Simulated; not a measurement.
The starting structures come from a database of crystals and need not be the phases stable at ambient conditions.

Data:

```xyz
5
Lattice="6.0687 0.0000 0.0000 0.0000 8.5825 0.0000 0.0000 4.2913 4.2913" Properties=species:S:1:pos:R:3 pbc="T T T"
Sn     0.0000     0.0000     0.0000
I      1.5615     6.3742     0.0000
I      4.5073     4.2913     2.0830
I      1.5615     2.2083     0.0000
I      4.5073     8.5825     2.2083
```

Space group of this cell: P-43m. The cell was relaxed by PBE-D3(BJ).

Transport runs along the normal of the first two printed cell vectors, the (110) plane of the conventional cell.

No gap correction and no spin-orbit coupling; mid-gap values are interpolated between computed energies.

Task: Compute, with PBEsol, the band gap and the smallest decay constant κ at mid-gap.

Result: Gap 0.57 eV on a 8×8×8 mesh; κ = 0.089 1/Å, at the zone centre.
